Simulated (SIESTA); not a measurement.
## Refining one setting for TiPbO3 (P4mm, 5 atoms in the cell)

```yaml
crystal:
  lattice:
    - [3.89920, 0.00000, 0.00000]
    - [0.00000, 3.89920, 0.00000]
    - [0.00000, 0.00000, 4.14990]
  atoms:
    - { symbol: Pb, position: [0.00000, 0.00000, 0.00000] }
    - { symbol: Ti, position: [0.50000, 0.50000, 0.53820] }
    - { symbol: O, position: [0.50000, 0.50000, 0.11300] }
    - { symbol: O, position: [0.50000, 0.00000, 0.61500] }
    - { symbol: O, position: [0.00000, 0.50000, 0.61500] }
```

Method of the run: GGA PBE, numerical atomic orbitals TZP, PseudoDojo PBE standard norm-conserving potentials (rewritten from UPF to PSML) in SIESTA 5.4.2.

The starting cell comes from a database of published, mostly measured structures (it also holds non-ambient and calculated ones), without a prior relaxation at this level. Spin-orbit coupling is off. Values carry the incompleteness of an atom-centred basis. In the base run, with a pressure of about 4 GPa the cell is away from its equilibrium volume at this level.

Held fixed: XC.functional = GGA; XC.authors = PBE; potentials = PseudoDojo PBE standard; PAO.BasisSize = TZP; PAO.EnergyShift = 0.01 Ry; kgrid.MonkhorstPack = 9 9 8; OccupationFunction = FD; ElectronicTemperature = 100 meV; MaxSCFIterations = 150; SCF.Mixer.Method = Pulay; SCF.Mixer.Weight = 0.25; SCF.Mixer.History = 8; SCF.DM.Tolerance = 1.0E-05.

ΔF is the free energy per atom less that of the last row (800 Ry).

The series runs over MeshCutoff = 100 Ry; 200 Ry; 250 Ry; 300 Ry; 400 Ry; 600 Ry; 800 Ry.

Q: From which setting on does the largest force stay within 0.005 eV/Å of the last one?

A: From MeshCutoff = 600 Ry on; the one before it is off by 0.0080 eV/Å. Only the last setting checks this, so the series should go further.

```tsv
MeshCutoff	ΔF (meV/atom)	pressure (GPa)	largest force (eV/Å)	gap on the mesh (eV)
100 Ry	-5.0	4.35	0.262	1.743
200 Ry	1.82	3.77	0.290	1.749
250 Ry	1.15	3.58	0.274	1.749
300 Ry	0.44	3.76	0.287	1.749
400 Ry	0.37	3.79	0.298	1.749
600 Ry	0.07	3.75	0.289	1.749
800 Ry	0.00	3.74	0.290	1.749
```

The gap is read on the k-point mesh of the run and can differ from the gap over the whole zone at this level.

Left out of this page: 2 runs of the series unsound by tests on forces, stress, charge or solver warnings.
